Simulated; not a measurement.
A geometry from early in the relaxation of a constructed model of the (100) surface of fcc Pt, a pseudomorphic layer of Ti in the host's stacking (bottom of the slab: a bare face, its two planes held).

```
CELL_PARAMETERS angstrom
      2.80721     0.00000     0.00000
      0.00000     2.80721     0.00000
      0.00000     0.00000    28.50000
ATOMIC_POSITIONS crystal
  Pt 0.50000 0.50000 0.28456
  Pt 0.00000 0.00000 0.35421
  Pt 0.50000 0.50000 0.42386
  Pt 0.00000 0.00000 0.49351
  Pt 0.50000 0.50000 0.56316
  Pt 0.00000 0.00000 0.63281
  Ti 0.50000 0.50000 0.71544
```

Set-up: 7 atoms, 12.3 Å thick at the start; mesh 13x13x1; 0.1 eV smearing; dipole correction on; one frame; start symmetry kept, larger cells not searched; no spin, no spin-orbit, no U.

Task: Which of the free atoms feel forces over three tenths of the largest in PBE run with an electronic-structure code, and what are they? Held atoms (counted from 1): 1, 2.

Result: 

```csv
atom,Fx (eV/Å),Fy,Fz
Pt6,0.00,0.00,1.94
Ti7,0.00,0.00,-1.76
```
